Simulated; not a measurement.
ZnO under load (space group P6_3mc), PBE with spin-orbit coupling, rigid bands. Condition of this run: hydrostatic pressure of -6.6 GPa (compression positive) (the target of the relaxation). Band gap 0.72 eV, N_c = 1.37e18 cm⁻³ and N_v = 8.91e19 cm⁻³ at 300 K, conductivity masses along x (a = (3.29, 0.00, 0.00) Å; b = (-1.64, 2.84, 0.00) Å; c = (0.00, 0.00, 5.30) Å) of 0.155 mₑ (electrons) and 1.98 mₑ (holes). Take k_BT = 0.02585 eV.

Question: A film of it is 8 nm thick, with its normal along the direction named. Estimate the confinement energies in an infinite well.

Answer: ħ²π²/(2m t²) = 0.376 eV·nm²/(m/mₑ × t²) gives 37.9 meV for electrons and 2.97 meV for holes, so the gap would widen to about 0.76 eV. Finite barriers and nonparabolic bands lower this, and with several valleys or bands the heaviest mass along the normal sets the lowest level, not this average.

Question: What thermal injection velocity √(2k_BT/πm) limits a ballistic channel along the direction named?

Answer: 1.37e7 cm/s for electrons and 3.82e6 cm/s for holes, a ratio of √(m_h/m_e) = 3.57, for dilute carriers.

Question: Find the intrinsic carrier density and the intrinsic Fermi level.

Answer: n_i = √(N_c N_v) exp(−E_g/2k_BT) = 1.10e19 × exp(−13.93) = 9.9e12 cm⁻³. The level lies (k_BT/2) ln(N_v/N_c) = 54 meV from mid-gap (positive towards the conduction band). Each 0.1 eV added to the gap lowers n_i by a factor of 6.9.

Rigid bands with the computed gap, which PBE puts far too low for ZnO, so the real intrinsic density is lower by many orders of magnitude; masses take one relaxation time for all states. Geometry: cell and atoms relaxed with PBEsol.
